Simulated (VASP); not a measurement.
**PbS: transverse stress against strain**

PbS (rock salt, Fm-3m, 24.968 Å³/atom and stress up to 0.07 GPa in the relaxed cell, cube axes along x, y and z) under a strain ε along a cube axis (axis z), the other axes held. LDA in VASP (plane waves, PAW), 480 eV, 10×10×10 Γ-centred mesh, Gaussian smearing 0.05 eV; ions are relaxed, or left where forces stay under 0.02 eV/Å, within the symmetry of each cell. Stress is positive for a compressed cell.

Here s stands for strain and y for stress xx.

| strain (%) | stress xx (GPa) |
|---|---|
| -1.00 | 0.21 |
| -0.50 | 0.14 |
| 0.00 | 0.07 |
| 0.50 | 0.00 |
| 1.00 | -0.09 |
| 2.00 | ? |

Question: Fit y against s with a straight line, and predict the withheld value at s = 2.00.

Answer: Means: s 0, y 0.066. About the means, the sum of products is -0.37000 and the sum of squares of s is 2.5000; the slope is their ratio. Least squares gives y = 0.066 - 0.1480·s. Residuals (row less fit): -0.004, 0.000, 0.004, 0.008, -0.008; standard error 0.007 (degrees of freedom: 3). The slope gives the elastic constant C12 = 14.8 ± 0.5 GPa (± standard error of the fit, which holds the terms cut off). At the withheld row, y = 0.066 - 0.1480 × 2.0 = -0.230 GPa. The calculation gives -0.24 GPa, 0.010 GPa below the prediction (2.2 % of the range of y in the table). The row lies outside the fitted rows, so this is an extrapolation. From the scatter of the fitted rows alone, a prediction at this place has a standard error of 0.012 GPa, so the miss is 0.8 times that.

This level leaves no gap over 0.05 eV at strain -1.00, -0.50, 0.00 %. Spin-orbit coupling is left out, which can shift these values for the heavy elements here. Rows are the converged runs of the series near zero and its far end, less any whose ions stayed unrelaxed beside relaxed ones; series whose fitted rows scatter by over a few per cent of the range, as at a crossing or softening among them, aren't shown in this form. Most that stay on the fit to the last digits aren't either.
